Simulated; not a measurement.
## Carrier properties of SrTiO$_{3}$ under load (space group P4/mmm)

```
SrTiO3
1.0
    4.00786     0.00000     0.00000
    0.00000     4.00786     0.00000
    0.00000     0.00000     3.89113
Sr Ti O
1 1 3
Cartesian
  0.00000   0.00000   0.00000
  2.00393   2.00393   1.94556
  2.00393   0.00000   1.94556
  0.00000   2.00393   1.94556
  2.00393   2.00393   0.00000
```

The numbers are results of PBEsol, rigid bands (plane waves, PAW, scalar-relativistic), not measurements. Condition of this run: biaxial strain xx = yy = +3 %, z clamped. How the cell was made: cell and atoms relaxed with PBEsol, then loaded as said, with the atoms kept on their centrosymmetric sites: the polar displacements that such tension favours, and octahedral tilts, are left out, and they would change the gap and masses.

```
Property                                                                Value
--------------------------------------------  -------------------------------
band gap                                                              1.70 eV
electron conductivity mass (300 K, dilute)    0.52 (x), 0.52 (y), 1.41 (z) mₑ
hole conductivity mass (300 K, dilute)          2.1 (x), 2.1 (y), 1.36 (z) mₑ
effective density of states N_c (300 K)                           3.8e19 cm⁻³
effective density of states N_v (300 K)                           2.2e20 cm⁻³
density-of-states mass, electrons                                     1.32 mₑ
density-of-states mass, holes                                          4.2 mₑ
Seebeck coefficient, n-type 1e19 cm⁻³, 300 K                        -391 μV/K
Seebeck coefficient, p-type 1e19 cm⁻³, 300 K                         496 μV/K
```

Rigid bands; masses and Seebeck coefficients take one relaxation time τ for all states and one kind of carrier; polarons and phonon drag are left out. The Seebeck coefficients are means over x, y and z. Spin-orbit coupling is left out; where it splits the top of the valence band, N_v and the p-type Seebeck coefficient come out somewhat high without it.
